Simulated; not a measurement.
The reference is MoTe$_{2}$ in the 2H-MoS2 type structure (space group P6_3/mmc, No. 194; a = 3.497 Å, c = 13.696 Å; layered, stacked along the Cartesian z axis). Axes: x lies along a and z along c of the hexagonal cell.

The values are results of Kohn–Sham DFT with the PBE-D3(BJ) functional, run with PAW and 420 eV plane waves, no spin-orbit coupling, not measurements.

Modification: uniaxial strain ε_xx = +3.05 %, all other strain components held at zero, atoms relaxed at fixed cell.

### Question
Predict the stress tensor and what it implies for the stiffness.

### Answer
Stress of the strained cell less that of the base (GPa, compression positive):
```
  -3.57    0.00    0.00
   0.00   -0.96    0.00
   0.00    0.00   -0.43
```

Then −Δσ_ii/ε with ε = 0.0305 gives secant stiffness values (nonlinear terms included at this strain): C11 ≈ 117 GPa, C12 ≈ 31 GPa and C13 ≈ 14 GPa.

As a check, the harmonic strain energy −½ V₀ Δσ:ε is 8.2 meV/atom; the computed energy rise is 8.6 meV/atom.

Stability against distortions was not tested. The D3 term's C6 switches between coordination references near this geometry, which can add small steps to energies.
